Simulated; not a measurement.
## Sr3SbN (Pm-3m, No. 221, 5 atoms in the cell; start mp-7752)

Method: PBEsol (plane waves, PAW).

Settings: plane-wave cutoff 500 eV, 8×8×8 k mesh, Fermi–Dirac smearing 0.05 eV, scalar-relativistic PAW data made under PBE.

Cell (relaxed at this level):

Space group Pm-3m (No. 221); a = b = c = 5.131 Å, α = β = γ = 90.00°

```json
[
 {"atom": "Sr", "site": "3c", "symmetry": "4/mm.m", "x": "0.0000", "y": "0.5000", "z": "0.5000"},
 {"atom": "Sb", "site": "1a", "symmetry": "m-3m", "x": "0.0000", "y": "0.0000", "z": "0.0000"},
 {"atom": "N", "site": "1b", "symmetry": "m-3m", "x": "0.5000", "y": "0.5000", "z": "0.5000"}
]
```

```
Item                           Result
--------  ---------------------------
band gap  0.18 eV (on the SCF k mesh)
```

Note: the relaxation could not lower the start's symmetry, so the cell can be a saddle point above a distorted one.

Spin–orbit coupling is not included.

Computing time: about 40 core-seconds (a rough figure).

A start named mp-… is a Materials Project structure, which need not be a measured phase.
